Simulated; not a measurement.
## A computed series for VBiO4: response to strain

Consider VBiO4 (space group I4_1/a, No. 88; a = 5.121 Å, c = 11.621 Å). Axes: x, y, z lie along a, b, c of the conventional cell.

Strains are applied to the cell and any free atomic positions relax.

The values are results of r2SCAN, no spin-orbit coupling, not measurements.

Notes on the quantities. energy relative to the base: free energy F; pressure: mean of the normal stresses, compression positive.

```tsv
change	volume per atom	energy relative to the base	band gap	pressure
base	12.70 Å³	0 meV/atom	2.46 eV	0.00 GPa
isotropic strain +1.48 %	13.27 Å³	+10 meV/atom	2.59 eV	-5.64 GPa
isotropic strain +5.16 %	14.77 Å³	+112 meV/atom	2.72 eV	-14.93 GPa
isotropic strain +5.34 %	14.85 Å³	+119 meV/atom	2.71 eV	-15.24 GPa
uniaxial strain ε_xx = +3.53 %	13.15 Å³	+8.0 meV/atom	2.55 eV	-3.35 GPa
uniaxial strain ε_zz = +4.00 %	13.21 Å³	+10 meV/atom	2.61 eV	-4.42 GPa
```

Spin-orbit coupling, missing from the scalar runs, can matter with Bi. Stability against distortions was not tested. Seeded moments were not kept for the base. All final runs are without spin polarisation.
